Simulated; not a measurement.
Structure of amorphous In9Ga9Zn9O38Zr (periodic cell):

```
CELL_PARAMETERS angstrom
      9.64569     0.02765     0.00574
      0.02765     9.27210    -0.02438
      0.00574    -0.02438     9.31983
ATOMIC_POSITIONS crystal
  In 0.51495 0.20513 0.55072
  In 0.55213 0.97958 0.84645
  In 0.81629 0.14447 0.30196
  In 0.87143 0.83394 0.10797
  In 0.95622 0.77323 0.44180
  In 0.20422 0.97940 0.91597
  In 0.25447 0.90536 0.55683
  In 0.46008 0.14137 0.19714
  In 0.27912 0.31263 0.77786
  Ga 0.96383 0.44277 0.33946
  Ga 0.65896 0.30275 0.83680
  Ga 0.89413 0.12901 0.93270
  Ga 0.41901 0.68354 0.73479
  Ga 0.69375 0.65611 0.88513
  Ga 0.15563 0.65029 0.15343
  Ga 0.90852 0.82902 0.75316
  Ga 0.20392 0.27793 0.45473
  Ga 0.20985 0.32530 0.12468
  Zn 0.91753 0.29585 0.63550
  Zn 0.40290 0.55799 0.38672
  Zn 0.45098 0.81420 0.13595
  Zn 0.70150 0.52058 0.56056
  Zn 0.92354 0.48198 0.98183
  Zn 0.05299 0.56401 0.67918
  Zn 0.69424 0.50962 0.20950
  Zn 0.43397 0.52265 0.00377
  Zn 0.12050 0.00663 0.21900
  O  0.34360 0.64352 0.19616
  O  0.69501 0.13309 0.94374
  O  0.32599 0.53222 0.81743
  O  0.99012 0.64790 0.25756
  O  0.33740 0.87725 0.76948
  O  0.78409 0.63505 0.07213
  O  0.61189 0.20691 0.34121
  O  0.17564 0.20580 0.95059
  O  0.51044 0.73109 0.94722
  O  0.47884 0.21854 0.78357
  O  0.40256 0.34738 0.11204
  O  0.62874 0.46510 0.94155
  O  0.27770 0.13091 0.57631
  O  0.70159 0.32012 0.63369
  O  0.56197 0.98567 0.61090
  O  0.84135 0.36479 0.20377
  O  0.79059 0.90313 0.31220
  O  0.39909 0.72931 0.52915
  O  0.15365 0.41831 0.31377
  O  0.80392 0.84226 0.58247
  O  0.88562 0.31154 0.85182
  O  0.93741 0.06618 0.12092
  O  0.75913 0.86113 0.89482
  O  0.11834 0.37200 0.63867
  O  0.07985 0.76923 0.64358
  O  0.89892 0.62625 0.81180
  O  0.38213 0.37642 0.48501
  O  0.61737 0.60490 0.37725
  O  0.10912 0.83389 0.06708
  O  0.96845 0.23065 0.44018
  O  0.99971 0.00208 0.81677
  O  0.13064 0.88805 0.37909
  O  0.90158 0.53523 0.50742
  O  0.11949 0.48809 0.03670
  O  0.24214 0.16250 0.25922
  O  0.50084 0.92298 0.30688
  O  0.40818 0.99943 0.02810
  O  0.61165 0.66045 0.69131
  Zr 0.61224 0.83004 0.46727
```

Methods: PBE, scalar-relativistic without spin-orbit coupling; r2SCAN, scalar-relativistic without spin-orbit coupling; HSE06, scalar-relativistic without spin-orbit coupling. Neutral PBE cell, which sets geometry, pressure and energy: sampling: a 2×2×2 Γ-centred mesh; Fermi-Dirac width 0.02 eV; no spin polarisation. Exact exchange is cut at the faces of this 9 Å cell, which leaves hybrid gaps a finite-size error.

A CHGNet melt-quench gave the starting glass, which DFT then relaxed. O atoms were pushed apart under 1.9 Å during the dynamics, to hinder bonds among them. The hot cell started wider than the set density and was brought back towards it in steps. It is the lowest in DFT energy of 2 quenches. It is a model cell: composition and starting density were chosen by hand, and all elements were melted together. No dispersion term was used. Its density started from a set value of 5.87 and ended at 5.87 g/cm³. The quench (nominally 320 K/ps over its main leg) was far faster than any real one, so the model tends to hold more defects than a real film. A cell of this size samples the disorder only roughly. The volume was held where the preparation left it and the shape relaxed.

**Question.** Give the pressure, the energy against reference phases and the spacing of the highest filled and lowest empty levels.

**Answer.** 
- Pressure on a 2×2×2 Γ-centred mesh = 1.51 GPa
- Largest force and stress component on that mesh (the relaxation ran on the zone centre alone) = 0.07 eV/Å and 1.6 GPa
- Energy relative to spinel ZnGa2O4 + bixbyite In2O3 + wurtzite ZnO + monoclinic ZrO2 (lowest mix at this level among the phases computed, not always the ambient ones) = 0.171 eV/atom
- Level gap on a 2×2×2 Γ-centred mesh (PBE) = 1.02 eV
- Level gap at the zone centre (PBE) = 1.06 eV
- Level gap at the zone centre (r2SCAN) = 1.52 eV
- Level gap at the zone centre (HSE06) = 2.64 eV
- Distance between the nearest levels spread over more than a fifth of the atoms or a third of the atoms of their main element (six at least) (PBE, zone centre) = 1.17 eV

**Question.** At PBE and the zone centre, how localised are the states just below and above the Fermi level (participation number: the atoms over which a state spreads)?

**Answer.** The highest filled state is spread over 11.9 atoms' worth, largest on O38, with weights by element (charge in smoothed Voronoi cells) O 0.82, Zn 0.14, Ga 0.02. The lowest empty state is spread over 57.8 atoms' worth, largest on In6, with weights by element (charge in smoothed Voronoi cells) O 0.52, In 0.22, Zn 0.15.

At PBE the levels at the filled edge of the gap are localised (band-tail or defect states).

Bonds are counted up to In-In 3.12 Å, In-Ga 2.90 Å, In-Zn 2.90 Å, In-O 2.68 Å, In-Zr 3.27 Å, Ga-Ga 2.68 Å, Ga-Zn 2.68 Å, Ga-O 2.44 Å, Ga-Zr 3.05 Å, Zn-Zn 2.68 Å, Zn-O 2.34 Å, Zn-Zr 3.05 Å, O-O 1.58 Å, O-Zr 2.65 Å, Zr-Zr 3.41 Å. Two cations that share two anions don't count as bonded, nor two that share one unless they lie closer than In-In 3.04 Å, In-Ga 2.82 Å, In-Zn 2.82 Å, In-Zr 3.18 Å, Ga-Ga 2.61 Å, Ga-Zn 2.61 Å, Ga-Zr 2.96 Å, Zn-Zn 2.61 Å, Zn-Zr 2.96 Å, Zr-Zr 3.32 Å.

Added carriers, by PBE, scalar-relativistic without spin-orbit coupling on the zone centre alone. Charged cells keep the cell fixed and stand in a uniform background, with no image correction, at a width of 0.01 eV; where the count is odd the moment is locked at 1 μB, unless the neutral cell bore moments. Each starts from the undistorted neutral geometry alone. PBE's self-interaction favours spread-out carriers, so it can miss traps that a hybrid finds.

**Question.** What happens at PBE when the cell takes an extra electron and the atoms relax?

**Answer.** Relaxation lowers the charged cell by 0.01 eV. The largest moves are Zn25 0.02 Å, O58 0.02 Å, O34 0.02 Å, O35 0.01 Å. The level that holds the added charge spreads over 57.8 atoms' worth, most on In6 (weight 0.03): a carrier spread over the cell. No bond crosses its cut-off with a change of over 0.15 Å (metal-metal contacts aside). Made neutral again at that geometry, the cell lies +0.01 eV from the neutral start.

**Question.** What happens at PBE when the cell takes a hole and the atoms relax?

**Answer.** Relaxation lowers the charged cell by 0.11 eV. The largest moves are O36 0.21 Å, O50 0.11 Å, In2 0.11 Å, O39 0.08 Å. The level that was emptied spreads over 12.2 atoms' worth, most on O36 (weight 0.17): a partly localised carrier. Bonds broken: In2-O36. Made neutral again at that geometry, the cell lies +0.21 eV from the neutral start (a closed shell was imposed there, with levels 0.51 eV apart, so this is an upper bound).
